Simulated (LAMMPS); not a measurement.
Atomistic model of a symmetric tilt boundary about [001] in Ni (fcc), boundary plane (410) of one grain on (4-10) of the other.

All values are model results, not measurements: classical force field (static), pair style eam/alloy, file CuNi.eam.alloy; code LAMMPS.

- boundary energy (lowest found): 1.21 J/m²
- excess volume: 0.36 Å
- Σ: 17
- rotation about the axis: 28.07 °
- disorientation (full cubic symmetry): 28.07 °
- largest excess energy of an atom: 0.31 eV
- lattice constant at 0 K: 3.520 Å
- cost: about 7 core-minutes (a rough figure)

Potential: file CuNi.eam.alloy of the LAMMPS distribution; its header cites Onat and Durukanoglu, J Phys Cond Matt, 26, 035404 (2014).
